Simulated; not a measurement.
A computed series for Na2S: response to strain

Start from Na$_{2}$S in the anti-fluorite structure (space group Fm-3m, No. 225; a = 6.568 Å). Axes: x, y, z lie along the cube axes.

Strains are applied to the cell and any free atomic positions relax; under biaxial strain the out-of-plane vector relaxes too.

The values are results of PBE (PAW; 420 eV plane waves; no SOC), not measurements.

| biaxial strain, plane normal [001], relaxed out of plane (%) | band gap (eV) |
|---|---|
| 0 | 2.45 |
| 0.5 | 2.41 |
| 1 | 2.38 |
| 1.5 | 2.35 |
| 2 | ? |
| 2.5 | 2.29 |
| 3 | 2.25 |

Question: Fit E_g = E₀ + Dε (ε in %) to the rows shown and predict the withheld row.

Answer: Least squares on the printed values gives E₀ = 2.45 eV, D = -64.5 meV per % of strain (largest residual 0.00 eV); this predicts 2.32 eV, and the run gives 2.32 eV, in agreement.

Stability against distortions was not tested.
